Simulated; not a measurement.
MoSe2 on MoSe2 (MoSe2 trigonal-prismatic (1H); facing Se atop Se, which symmetry holds and which is mostly a maximum against sliding), space group P-6m2.

```xyz
6
Lattice="3.2823 0.0000 0.0000 -1.6411 2.8425 0.0000 0.0000 0.0000 27.7800" Properties=species:S:1:pos:R:3 pbc="T T T"
Se     1.6411     0.9475     8.1409
Mo     0.0000     1.8950     9.8230
Se     1.6411     0.9475    11.5053
Se     1.6411     0.9475    16.2747
Mo     0.0000     1.8950    17.9570
Se     1.6411     0.9475    19.6391
```

Computed with PBE (plane waves to 420 eV, PAW). Scalar-relativistic, without spin–orbit coupling; the runs are not spin-polarised; PBE gaps are too small against experiment. Its k-point mesh 12×12×1, Fermi–Dirac width 0.01 eV. A dipole correction is on.

### Question
List the levels next to the gap at Γ of this cell's own (folded) zone, from the top of the valence band (the table ends after a fixed count of bands, which can cut a degenerate set).

### Answer
| band | E − E_v (eV) |
|---|---|
| v4 | -1.086 |
| v3 | -1.086 |
| v2 | -0.457 |
| v1 | -0.312 |
| c1 | 2.905 |
| c2 | 2.905 |
| c3 | 2.909 |
| c4 | 2.909 |
